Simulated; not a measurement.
Cells marked so need not be the phases stable at ambient conditions, and some may be hypothetical.

The gap is the functional's own, uncorrected, and κ follows it; spin-orbit coupling is left out. Mid-gap values are interpolated between the computed energies.

A. In3Ru (P-4n2, not sure to be the ambient phase, 16 atoms a cell, 23.1 Å³ an atom, -3 GPa at this level), along the normal of (100)
B. Rb$_{3}$TlF$_{6}$ (I4/mmm, not sure to be the ambient phase, 10 atoms a cell, 24.0 Å³ an atom, -2 GPa at this level), along the normal of (110)
C. KAs$_{4}$BrO$_{6}$ (P6/mmm, not sure to be the ambient phase, 12 atoms a cell, 18.0 Å³ an atom, -2 GPa at this level), along the normal of (100)
D. In2HgTe4 (I-4, not sure to be the ambient phase, 7 atoms a cell, 36.3 Å³ an atom), along the normal of (101)

Task: Put the candidates in order of mid-gap decay constant of the slowest evanescent state, highest first, for r2SCAN.

Result: B (0.45 1/Å), C (0.30 1/Å), A (0.12 1/Å), D (0.08 1/Å)
